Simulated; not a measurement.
A calculation on TeO₂ (Pbca, No. 61) returned cohesive energy 3.71 eV/atom, band gap 2.70 eV.

### Question
Which level of theory produced these numbers?
A. PBEsol
B. LDA
C. r²SCAN
D. HSE06

### Answer
C, r²SCAN

The others give: LDA 4.92 eV/atom, 2.01 eV; PBEsol 4.26 eV/atom, 2.07 eV; HSE06 3.49 eV/atom, 3.60 eV.

Unless a cell is named, each level is at its own relaxed cell (HSE06 16.60, LDA 14.31, PBEsol 15.17, r²SCAN 15.93 Å³/atom).

Spin–orbit coupling is included only where a level's name says +SOC; with heavier elements it mostly lowers gaps and can invert bands. Density-functional gaps are differences of (generalised) Kohn–Sham levels.

The program's density-functional and Hartree–Fock values are scalar-relativistic unless marked +SOC, with PAW data made under PBE.
